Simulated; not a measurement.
A 33-atom cell of O interstitial in beta tin, charge 0, off equilibrium (a step of a relaxation). Method: PBE, PAW (plane waves to 420 eV). 5×5×3 Γ-centred k-points, no spin polarisation. The relaxation began from host sites. No random moves were made, so the site's symmetry is held. Other starts of this defect can end lower.

```
33
Lattice="5.935 5.935 0.000 -5.935 5.935 0.000 0.000 0.000 12.904" Properties=species:S:1:pos:R:3 pbc="T T T"
Sn     0.000     0.000     0.000
Sn    -2.968     2.968     1.613
Sn     0.000     2.968     0.806
Sn    -2.968     5.935     2.420
Sn     2.968     2.968     1.613
Sn     0.000     5.935     0.000
Sn     2.968     5.935     2.420
Sn     0.000     8.903     0.806
Sn     0.000     0.000     3.226
Sn    -2.968     2.968     4.839
Sn     0.000     2.968     4.033
Sn    -2.968     5.935     5.646
Sn     2.968     2.968     4.839
Sn     0.000     5.935     3.226
Sn     2.968     5.935     5.646
Sn     0.000     8.903     4.033
Sn     0.000     0.000     6.452
Sn    -2.968     2.968     8.065
Sn     0.000     2.968     7.259
Sn    -2.968     5.935     8.872
Sn     2.968     2.968     8.065
Sn     0.000     5.935     6.452
Sn     2.968     5.935     8.872
Sn     0.000     8.903     7.259
Sn     0.000     0.000     9.678
Sn    -2.968     2.968    11.291
Sn     0.000     2.968    10.485
Sn    -2.968     5.935    12.098
Sn     2.968     2.968    11.291
Sn     0.000     5.935     9.678
Sn     2.968     5.935    12.098
Sn     0.000     8.903    10.485
O     -1.811     1.811     0.000
```

Task: Which atoms (counted from 1) feel the largest forces, and how much energy is released by the end of this relaxation?

Result: 
```tsv
atom	Fx	Fy	Fz	size (eV/Å)
Sn3	0.53	0.31	0.11	0.62
Sn31	-0.31	-0.53	-0.11	0.62
Sn26	0.05	0.37	-0.44	0.57
Sn2	-0.37	-0.05	0.44	0.57
O33	-0.40	0.40	0.00	0.57
Sn1	0.39	-0.39	0.00	0.55
```
Relaxation lowers the energy by 0.85 eV.
